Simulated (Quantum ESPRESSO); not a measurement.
Input and output of a relaxation of the atoms for rock-salt TiC with its Ti atom displaced (I4mm at the start, 2 atoms in the cell) (Quantum ESPRESSO).

Computed with PBE, PseudoDojo standard norm-conserving (PBE) pseudopotentials (plane waves; Quantum ESPRESSO).

The input file:

```fortran
&CONTROL
  calculation = 'relax'
  prefix = 'scf'
  outdir = './work'
  pseudo_dir = './'
  forc_conv_thr = 7.8e-03
/
&SYSTEM
  ibrav = 7
  celldm(1) = 5.7685534875
  celldm(3) = 1.414213562373
  nat = 2
  ntyp = 2
  ecutwfc = 85
  occupations = 'smearing'
  smearing = 'fermi-dirac'
  degauss = 0.0073499
/
&ELECTRONS
  conv_thr = 1e-10
/
&IONS
/
ATOMIC_SPECIES
Ti    47.8670  Ti.upf
C     12.0110  C.upf
ATOMIC_POSITIONS {angstrom}
Ti    0.1060651895   -0.1060651895    0.0000000000
C     0.0000000000   -3.0525870455    2.1585050000
K_POINTS {automatic}
13 13 13  0 0 0
```

Log, with long lists cut:

```
     Self-consistent Calculation

     iteration #  1     ecut=    85.00 Ry     beta= 0.70

     total energy              =    -130.41892150 Ry
     estimated scf accuracy    <       0.80454630 Ry

     iteration #  2     ecut=    85.00 Ry     beta= 0.70

     total energy              =    -130.33521698 Ry
     estimated scf accuracy    <       3.30504565 Ry

     iteration #  3     ecut=    85.00 Ry     beta= 0.70

     total energy              =    -130.86739575 Ry
     estimated scf accuracy    <       0.01918469 Ry

   [... 8 blocks of this kind left out ...]

     iteration # 12     ecut=    85.00 Ry     beta= 0.70

     total energy              =    -130.87409914 Ry
     estimated scf accuracy    <          2.2E-09 Ry

     iteration # 13     ecut=    85.00 Ry     beta= 0.70
     End of self-consistent calculation

     Number of k-points >= 100: set verbosity='high' to print the bands.

     the Fermi energy is    14.9600 ev

!    total energy              =    -130.87409914 Ry
     estimated scf accuracy    <          4.9E-11 Ry
     smearing contrib. (-TS)   =      -0.00054817 Ry
     internal energy E=F+TS    =    -130.87355097 Ry

     convergence has been achieved in  13 iterations

     Forces acting on atoms (cartesian axes, Ry/au):

     atom    1 type  1   force =    -0.03993276    0.03993276    0.00000000
     atom    2 type  2   force =     0.03993276   -0.03993276    0.00000000

     Total force =     0.079866     Total SCF correction =     0.000002

     BFGS Geometry Optimization
     Energy error            =      6.4E-03 Ry
     Gradient error          =      4.0E-02 Ry/Bohr

   [... lines left out ...]
     the Fermi energy is    14.9025 ev
!    total energy              =    -130.88201543 Ry
     Total force =     0.000001     Total SCF correction =     0.000002
     bfgs converged in   5 scf cycles and   4 bfgs steps
   [... lines left out ...]
     (criteria: energy <  1.0E-04 Ry, force <  7.8E-03 Ry/Bohr)

     End of BFGS Geometry Optimization

     Final energy             =    -130.8820154286 Ry

     File ./work/scf.bfgs deleted, as requested
Begin final coordinates

ATOMIC_POSITIONS (angstrom)
Ti               0.0530333975       -0.0530333975       -0.0000000000
C                0.0530317920       -3.1056188375        2.1585050000
End final coordinates

   JOB DONE.
```

The run converged.  The full log also holds: “c_bands:  1 eigenvalues not converged”. The full log also holds: “SCF correction compared to forces is large: reduce conv_thr to get better values”.

Summary of the result:
| Item | Result |
|---|---|
| Free energy E − TS | -1780.7405 eV |
| Fermi level (on the code's own zero) | 14.90 eV |
| Relaxation steps | 4 |

The starting cell has typed, rounded lattice constants, without a prior relaxation at this level. Its lattice was rescaled by up to half a per cent. For this run, on top of that: the Ti atom was moved by 0.15 angstrom off its rock-salt site, and the relaxation at fixed cell brings the atoms back to the rock-salt arrangement. Spin polarisation is off. The relaxation keeps the symmetry of its start, so its end need not be a minimum.

Cost on one core of a shared machine: roughly 7 min.
